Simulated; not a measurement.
A 65-atom cell of C on the Sb site + 1 H in zinc-blende GaSb, charge 0, off equilibrium (a step of a relaxation). All values below come from PBE, PAW (plane waves to 420 eV). 2×2×2 shifted k-points, no spin polarisation. The relaxation began from host sites, with small random moves. Other starts of this defect can end lower.

```
65
Lattice="12.425 0.000 0.000 0.000 0.000 -12.425 0.000 12.425 0.000" Properties=species:S:1:pos:R:3 pbc="T T T"
Ga     0.009    -0.001     0.009
Ga    -0.080     3.005    -3.195
Ga     2.911     3.345    -0.182
Ga     3.120    -0.002    -3.094
C      1.701     4.810    -1.378
Sb     1.579     1.522    -4.687
Sb     4.618     1.603    -1.542
Sb     4.614     4.673    -4.611
Ga     0.230     6.008    -0.170
Ga    -0.003     9.312    -3.106
Ga     3.112     9.316     0.002
Ga     2.917     6.040    -2.865
Sb     1.552    10.871    -1.555
Sb     1.557     7.731    -4.618
Sb     4.640     7.745    -1.545
Sb     4.659    10.867    -4.659
Ga    -0.012    -0.004    -6.223
Ga     0.001     3.102    -9.320
Ga     3.116     3.120    -6.213
Ga     3.110     0.013    -9.333
Sb     1.554     4.663    -7.766
Sb     1.558     1.597   -10.908
Sb     4.658     1.553    -7.762
Sb     4.637     4.665   -10.895
Ga     0.006     6.218    -6.210
Ga     0.003     9.308    -9.333
Ga     3.108     9.306    -6.206
Ga     3.116     6.218    -9.319
Sb     1.554    10.868    -7.773
Sb     1.562     7.737   -10.899
Sb     4.665     7.766    -7.763
Sb     4.658    10.875   -10.872
Ga     6.199     0.012     0.001
Ga     6.202     3.108    -3.110
Ga     9.315     3.115     0.004
Ga     9.309    -0.011    -3.118
Sb     7.761     4.663    -1.554
Sb     7.758     1.553    -4.658
Sb    10.847     1.526    -1.539
Sb    10.855     4.665    -4.673
Ga     6.211     6.218     0.009
Ga     6.207     9.307    -3.109
Ga     9.332     9.302     0.001
Ga     9.322     6.220    -3.092
Sb     7.760    10.867    -1.550
Sb     7.771     7.764    -4.658
Sb    10.923     7.720    -1.538
Sb    10.875    10.871    -4.658
Ga     6.211    -0.005    -6.211
Ga     6.203     3.104    -9.325
Ga     9.310     3.096    -6.216
Ga     9.317     0.000    -9.319
Sb     7.760     4.661    -7.768
Sb     7.766     1.555   -10.874
Sb    10.870     1.555    -7.768
Sb    10.907     4.656   -10.900
Ga     6.200     6.215    -6.198
Ga     6.213     9.321    -9.320
Ga     9.319     9.322    -6.215
Ga     9.330     6.215    -9.328
Sb     7.764    10.871    -7.767
Sb     7.769     7.766   -10.870
Sb    10.874     7.766    -7.766
Sb    10.871    10.872   -10.874
H      0.891     3.998    -2.190
```

Problem. Which atoms (counted from 1) feel the largest forces, and how much energy is released by the end of this relaxation?

Solution. 
```tsv
atom	Fx	Fy	Fz	size (eV/Å)
H65	1.72	1.73	1.73	2.99
C5	-0.68	-0.67	-0.77	1.23
Ga2	-0.55	-0.57	-0.57	0.98
Ga12	-0.43	-0.45	0.53	0.82
Ga9	0.52	-0.37	-0.42	0.76
Ga3	-0.38	0.50	-0.40	0.75
```
Relaxation lowers the energy by 1.14 eV.
